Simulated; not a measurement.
## By hand: formation energy of ScF3 (ReO3 type, Pm-3m) from the elements

Subject: the formation energy of ScF3 (ReO3 type, Pm-3m) from the elements. Reaction: Sc (hcp) + 3/2 F2 (gas) → ScF3 (ReO3 type). Negative: the products are lower in energy. The value is per atom of the solid.

ScF3 (ReO3 type, Pm-3m), 4 atoms in the cell; this is a cell whose start was taken from, or built on, an entry of a structure database, and that this text hasn't matched to a measured one. Conventional cell: a = 4.0625 Å, b = 4.0625 Å, c = 4.0625 Å, α = 90.00°, β = 90.00°, γ = 90.00°.

Setting: static, neutral cells (PAW) whose structures rest at the PBE level. The program runs with its default PAW set. Other levels take these structures, unless marked own geometry. The lattices are those relaxed with PBE, so at other levels the solids can be strained, which adds to the spread. A dispersion term (D3(BJ), or D4 for r2SCAN) was computed beside these levels and is taken off wherever the name lacks it.

Total energies of the cells in eV, at zero smearing width. They compare only within one column; the weights balance every element.

```csv
cell,atoms,weight,r2SCAN,r2SCAN (own geometry)
ScF3 (ReO3 type),4,+2,-4578.19081,-4578.20196
Sc (hcp),2,−1,-4281.14475,-4281.14516
F2 (gas),2,−3,-1613.70518,-1613.71147
```

r2SCAN: 2 × (-4578.19081) − (-4281.14475) − 3 × (-1613.70518) = -34.121 eV; dividing by 8 atoms gives -4.27 eV/atom.

r2SCAN (own geometry): 2 × (-4578.20196) − (-4281.14516) − 3 × (-1613.71147) = -34.124 eV; dividing by 8 atoms gives -4.27 eV/atom.

What follows from the r2SCAN value: A formula unit of ScF3 has 4 atoms, so it forms with -4.2652 × 4 = -17.061 eV, or -1646.1 kJ/mol at 96.485 kJ/mol per eV.
